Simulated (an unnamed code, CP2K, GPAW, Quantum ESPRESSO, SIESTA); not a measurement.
**a (001) slab of Al2Au (cut from a parent of space group no. 225; 6 atoms in the cell) computed with different codes at matched settings**

Self-consistent single point.

```
CELL_PARAMETERS angstrom
      4.22217     0.00000     0.00000
     -4.22217     4.22217     0.00000
      0.00000     0.00000    20.50350
ATOMIC_POSITIONS crystal
  Al 0.50000 0.00000 0.53661
  Al 0.50000 0.50000 0.53661
  Al 0.50000 0.50000 0.39018
  Al 0.50000 0.00000 0.39018
  Au 0.00000 0.00000 0.60982
  Au 0.00000 0.50000 0.46339
```

All programs got the same cell, k-point mesh and kind of occupations (in the unnamed code's words: kpoints.mp_grid.grid = 10 10 1; scf.occupations.method = fermi_dirac; scf.occupations.width = 0.1 eV); potentials, basis and cutoffs are each program's usual ones.

| code | model | largest force (eV/Å) | k-points | cutoff |
|---|---|---|---|---|
| GPAW | PBE, GPAW PAW datasets PBE (gpaw-data 1.0.1) | 0.720 | 31 | 600 eV |
| Quantum ESPRESSO | PBE, GBRV 1.5 ultrasoft (PBE) pseudopotentials | 0.779 | 21 | 40 Ry |
| CP2K | PBE, GPW, DZVP-MOLOPT-SR-GTH basis, GTH-PBE potentials (GTH_POTENTIALS) | 0.622 | 52 | grid 500 Ry |
| SIESTA | GGA PBE, numerical atomic orbitals DZP, PseudoDojo PBE standard norm-conserving potentials (rewritten from UPF to PSML) | 0.688 | 56 | grid 300 Ry |
| unnamed code | PBE, PAW files | 0.800 | 21 | default |

Size of the force on each atom (eV/Å): Sizes of forces hide their directions.

| code | Al1 | Al2 | Al3 | Al4 | Au5 | Au6 |
|---|---|---|---|---|---|---|
| GPAW | 0.562 | 0.562 | 0.316 | 0.316 | 0.720 | 0.229 |
| Quantum ESPRESSO | 0.568 | 0.568 | 0.294 | 0.294 | 0.779 | 0.232 |
| CP2K | 0.575 | 0.575 | 0.396 | 0.396 | 0.622 | 0.264 |
| SIESTA | 0.600 | 0.600 | 0.374 | 0.374 | 0.688 | 0.235 |
| unnamed code | 0.575 | 0.575 | 0.293 | 0.293 | 0.800 | 0.234 |

The spread over the programs that give each value: largest force within 0.178 eV/Å.

The starting cell comes from a database of computed structures (which also holds hypothetical and non-ambient phases and stackings), without a prior relaxation at this level. The slab is cut from that crystal, and its faces are unrelaxed. Its lattice was rescaled in the plane by a random factor within 2.5 % of one. On the unnamed code's run: Spin-orbit coupling is off. The two faces of this cut differ, and no dipole correction was used.

Question: Why do the programs differ, and what cannot be compared?

Answer: Differences of this kind can come from the potentials, where these differ, and from what each basis and cutoff leave unconverged. The valence holds different numbers of electrons (GPAW 34, Quantum ESPRESSO 34, CP2K 34, SIESTA 50, the unnamed code 50). The zero of total energies and Fermi levels follows the potentials and each program's conventions, so they are not compared here. CP2K and SIESTA use small atom-centred bases, whose incompleteness enters pressures, forces and empty levels differently from a plane-wave cutoff. The programs reduce the same mesh by symmetry to different extents, which changes the work and not the result. In the force vectors, CP2K (by 0.158) and SIESTA (by 0.091) lie more than 0.08 eV/Å from the median of the plane-wave programs.

Left out of this page: ABINIT (failed or unconverged); FLEUR (stopped by limits of time or memory).

Keys are those of the unnamed code.
